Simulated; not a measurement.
Starting geometry of a relaxation of a model of amorphous Hf₁₈O₃₆Ti, as a relaxation without the moments of this run left it. It is a model cell: composition and starting density were chosen by hand, and all elements were melted together. Formal charges leave 4 electrons over.

```
Hf18TiO36
1.0
    8.92547     0.00000     0.00000
    0.00000     8.92547     0.00000
    0.00000     0.00000     8.92547
Hf O Ti
18 36 1
Direct
  0.98505   0.61874   0.86503
  0.94171   0.43678   0.17353
  0.24559   0.29953   0.92293
  0.14726   0.74442   0.25961
  0.51446   0.46794   0.13963
  0.30351   0.64697   0.68562
  0.62956   0.75170   0.81209
  0.04946   0.37703   0.50401
  0.87442   0.83003   0.53194
  0.65864   0.12215   0.04362
  0.27461   0.02091   0.59246
  0.66480   0.18540   0.43576
  0.30969   0.18675   0.27324
  0.59449   0.39990   0.79591
  0.90650   0.08617   0.76590
  0.31535   0.91871   0.98152
  0.47809   0.83946   0.33507
  0.00082   0.03687   0.19012
  0.53589   0.59476   0.94842
  0.83062   0.39696   0.40939
  0.78894   0.04654   0.57137
  0.45870   0.02222   0.16727
  0.71969   0.20470   0.82760
  0.85359   0.81706   0.77588
  0.48857   0.27590   0.97088
  0.29571   0.39089   0.13683
  0.05152   0.24859   0.27746
  0.08718   0.53584   0.33741
  0.77663   0.54260   0.80551
  0.51748   0.28987   0.29161
  0.65922   0.79742   0.47870
  0.04341   0.40579   0.96123
  0.20858   0.97977   0.33518
  0.59769   0.92283   0.95259
  0.18941   0.73155   0.86984
  0.30975   0.75316   0.46867
  0.24194   0.23686   0.49506
  0.27971   0.10137   0.80380
  0.96896   0.64952   0.09153
  0.19974   0.11120   0.06741
  0.06560   0.94792   0.62402
  0.34395   0.43376   0.76960
  0.73239   0.38286   0.10194
  0.35075   0.75069   0.15314
  0.47600   0.04351   0.46227
  0.53719   0.60533   0.65009
  0.40975   0.85012   0.74486
  0.57737   0.61638   0.29755
  0.95167   0.84952   0.32458
  0.76680   0.09170   0.24987
  0.08683   0.56614   0.64566
  0.89354   0.05568   0.99311
  0.01346   0.26243   0.69603
  0.61251   0.35004   0.57837
  0.67336   0.55853   0.48358
```

Calculation: PBE, scalar-relativistic without spin-orbit coupling (plane waves to 420 eV, PAW). Sampling: the zone centre alone; Fermi-Dirac width 0.01 eV; collinear spin, started from moments on atoms (at the end a net moment of 0.0 μB, with unpaired spins of both signs, a broken-symmetry state; no other order was tried). The cell is held.

Neighbours within Hf-Hf 3.34 Å, Hf-O 2.74 Å, Hf-Ti 3.23 Å, O-O 1.58 Å, O-Ti 2.49 Å, Ti-Ti 3.12 Å count as bonded. Two cations that share two anions don't count as bonded, nor two that share one unless they lie closer than Hf-Hf 3.25 Å, Hf-Ti 3.15 Å, Ti-Ti 3.04 Å.

Question: What does the relaxation do?

Answer: The energy falls by 0 meV/atom in 3 steps, and the largest force component goes from 0.09 to 0.024 eV/Å. The run converged. Stress components of up to 2.2 GPa stay. Mean coordination at one set of cut-offs (metal atoms count anions alone where O, N, F or Cl are present): Hf 6.33 to 6.33, O 3.31 to 3.31, Ti 5.00 to 5.00.
